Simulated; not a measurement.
The starting structures come from a database of crystals and need not be the phases stable at ambient conditions.

The decay constant κ of evanescent states in the gap governs leakage through a thin film.

Here is the system:

```
CELL_PARAMETERS angstrom
      3.01968     0.00000     0.00000
      0.00000     4.27047     0.00000
      1.50984     2.13524     1.50984
ATOMIC_POSITIONS crystal
  Ga 0.00000 0.00000 0.00000
  N  0.00000 0.50000 0.00000
```

The cell is taken as given; by r2SCAN it stands under a pressure of -8.5 GPa.

Transport runs along the normal of the first two printed cell vectors, the (110) plane of the conventional cell.

No gap correction and no spin-orbit coupling; mid-gap is the computed energy nearest the middle.

Problem. State the band gap and the smallest decay constant κ at mid-gap according to r2SCAN.

Solution. Gap 0.91 eV on a 20×20×20 mesh; κ = 0.138 1/Å, at the zone centre.
